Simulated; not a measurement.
**TiSi2, response to strain**

The parent structure is TiSi2 (space group Fddd, No. 70; a = 4.806 Å, b = 8.265 Å, c = 8.565 Å). Axes: x, y, z lie along a, b, c of the conventional cell.

Strains are applied to the cell and any free atomic positions relax.

The values are results of PBE/PAW, spin-orbit coupling left out, not measurements.

Candidates:
(a) strain tensor (xx, yy, zz, yz, xz, xy) = (+0.02, +1.02, +0.57, +0.17, +2.14, +1.25) %
(b) tensor shear ε_xy = −1.95 %
(c) tensor shear ε_xz = −0.97 %

Notes on the quantities. energy relative to the base: free energy F.

Q: Order them by energy relative to the base, lowest first.

A: (c) tensor shear ε_xz = −0.97 % (+1.7 meV/atom), (b) tensor shear ε_xy = −1.95 % (+7.8 meV/atom), (a) strain tensor (xx, yy, zz, yz, xz, xy) = (+0.02, +1.02, +0.57, +0.17, +2.14, +1.25) % (+13 meV/atom)

Without a gap, meshes like the base's 13×13×13 leave anisotropic stresses uncertain by several tenths of a GPa, and small strain energies with them. Stability against distortions was not tested. The final runs are not spin-polarised.
